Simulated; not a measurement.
The reference is Cs₂AgBiBr₆ (space group Fm-3m, No. 225).

```
Cs2AgBiBr6
1.0
    0.00000     5.73955     5.73955
    5.73955     0.00000     5.73955
    5.73955     5.73955     0.00000
Bi Ag Cs Br
1 1 2 6
Cartesian
  0.00000   0.00000   0.00000
  5.73955   5.73955   5.73955
  2.86978   2.86978   2.86978
  8.60933   8.60933   8.60933
  5.73955   2.88521   5.73955
  8.59389   5.73955   5.73955
  5.73955   8.59389   5.73955
  2.88521   5.73955   5.73955
  5.73955   5.73955   2.88521
  5.73955   5.73955   8.59389
```

Cartesian axes are those of the cell as printed.

The values are results of PBE, no spin-orbit coupling, not measurements.

Strains are applied to the cell and any free atomic positions relax; under biaxial strain the out-of-plane vector relaxes too.

One change was made to it. Results:

```tsv
quantity	base	after
pressure (mean of the normal stresses, compression positive)	-0.01 GPa	-0.27 GPa
band gap	1.33 eV	1.24 eV
volume per atom	37.81 Å³	38.43 Å³
energy relative to the base (free energy F)	0 meV/atom	+1.5 meV/atom
```

Q: Which change produced these results?
A. biaxial strain +1.50 %, plane normal [001], relaxed out of plane
B. biaxial strain +0.75 %, plane normal [001], relaxed out of plane
C. biaxial strain +2.25 %, plane normal [001], relaxed out of plane

A: A, biaxial strain +1.50 %, plane normal [001], relaxed out of plane. For comparison, the volume per atom in the other runs: biaxial strain +2.25 %, plane normal [001], relaxed out of plane gives 38.76 Å³; biaxial strain +0.75 %, plane normal [001], relaxed out of plane gives 38.11 Å³.

With Bi present, leaving out spin-orbit coupling can change the band edges. No phonon test of stability was made.
